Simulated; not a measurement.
Y on the 1x1 (100) surface of rock-salt TiC (cut with top plane C + Ti), one in a 2x2 cell, energies for each (37.6 Å²). Energies are against an atom of hcp Y, without zero-point or thermal terms; each row is named by its start.

Host crystal: rock-salt TiC, a metal or without a clear band gap (PBE).

These are PBE (plane waves to 420 eV, PAW) values and carry that method's errors.

Set-up: 33 atoms, 6.6 Å thick at the start under the adsorbate (thin: gaps and levels are the slab's own); mesh 5x5x1; 0.1 eV smearing; dipole correction on; 16 atoms held, the rest relaxed; each run with such symmetry as its start has; no spin, no spin-orbit, no U, no dispersion correction.

A negative adsorption energy means that the adsorbate is more stable on the surface than in its reference. Starts that drift may end in the same place. Heights count from the host atoms within 0.3 Å of the top one. "Bonded to" counts neighbours within a loose distance limit, not true bonds: over the hollow, only two of the six Ti are close (2.80 Å).

```json
[
 {"starting site": "top C", "E_ads (eV)": "1.06", "height (Å)": "2.28", "nearest host atom (Å)": "C 2.16", "bonded to": "C + 4 Ti", "Δ work function (eV)": "-1.79", "lateral drift (Å)": "0.0"},
 {"starting site": "top Ti", "E_ads (eV)": "1.61", "height (Å)": "1.90", "nearest host atom (Å)": "Ti 2.35", "bonded to": "4 C + 5 Ti", "Δ work function (eV)": "-1.80", "lateral drift (Å)": "0.0"},
 {"starting site": "hollow C-C-Ti-Ti", "E_ads (eV)": "0.92", "height (Å)": "1.97", "nearest host atom (Å)": "C 2.37", "bonded to": "2 C + 6 Ti", "Δ work function (eV)": "-1.91", "lateral drift (Å)": "0.0"},
 {"starting site": "bridge C-Ti (span 2.2 Å)", "E_ads (eV)": "1.06", "height (Å)": "2.28", "nearest host atom (Å)": "C 2.16", "bonded to": "C + 4 Ti", "Δ work function (eV)": "-1.80", "lateral drift (Å)": "1.1"}
]
```
